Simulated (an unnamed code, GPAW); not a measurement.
An unnamed-code input for a self-consistent single point of VCrB2 (Amm2, 4 atoms in the cell) (DFT, LDA (PW92), plane waves, PAW files made with PBE):

Unnamed-code input:
```yaml
# VCrB2
crystal:
  lattice:
    - [2.93036300, 0.00000000, 0.00000000]
    - [0.00000000, 1.48764400, 3.95179400]
    - [0.00000000, -1.48764400, 3.95179400]
  atoms:
    - { symbol: V, position: [0.50000000, 0.14781000, 0.14781000] }
    - { symbol: Cr, position: [0.00000000, 0.85370000, 0.85370000] }
    - { symbol: B, position: [0.00000000, 0.56275000, 0.56275000] }
    - { symbol: B, position: [0.50000000, 0.43574000, 0.43574000] }
basis:
  ecutwfc: 420.0
kpoints:
  mp_grid: { grid: [9, 9, 9] }
hamiltonian:
  xc: lda
  pseudopotentials: { paw: { folder: ./paw }, kind: paw }
scf:
  occupations: { method: fermi_dirac, width: 0.05 }
output:
  forces: true
  eigenvalues: true
  stress: true
```

### Question
Translate this input to GPAW.

### Answer
This is the input that was run; spellings and numerical settings could be chosen otherwise.

```python
from ase import Atoms
from ase.units import GPa
from gpaw import GPAW, PW, FermiDirac

atoms = Atoms(['V', 'Cr', 'B', 'B'],
              cell=[[2.930363, 0.000000, 0.000000],
                    [0.000000, 1.487644, 3.951794],
                    [0.000000, -1.487644, 3.951794]],
              positions=[[1.465181, -0.000000, 1.168229],
                         [0.000000, 0.000000, 6.747293],
                         [0.000000, 0.000000, 4.447744],
                         [1.465181, 0.000000, 3.443909]],
              pbc=True)

calc = GPAW(mode=PW(950),
            xc='LDA',
            kpts=(9, 9, 9),
            occupations=FermiDirac(0.05),
            nbands=-12,
            convergence={'density': 1e-05},
            symmetry={'symmorphic': False, 'tolerance': 0.0005},
            maxiter=150,
            txt='-')

atoms.calc = calc

energy = atoms.get_potential_energy()
print('Energy (eV):', round(energy, 6))
forces = atoms.get_forces()
print('Forces (eV/Ang):')
print(forces.round(5))
stress = atoms.get_stress()
print('Stress (GPa, Voigt):', (stress / GPa).round(4))
```

Basis, cutoffs, solver keys and any potentials are the target program's own. This input uses DFT LDA (Perdew-Wang 92), plane waves, GPAW PAW datasets LDA (gpaw-data 1.0.1). LDA parametrisations can differ slightly between programs.

The starting cell comes from a database of computed structures (which also holds hypothetical and non-ambient phases and stackings), without a prior relaxation at this level. Its lattice was rescaled by a random factor within 2.5 % of one. For this run, on top of that: lattice scaled by 0.98.
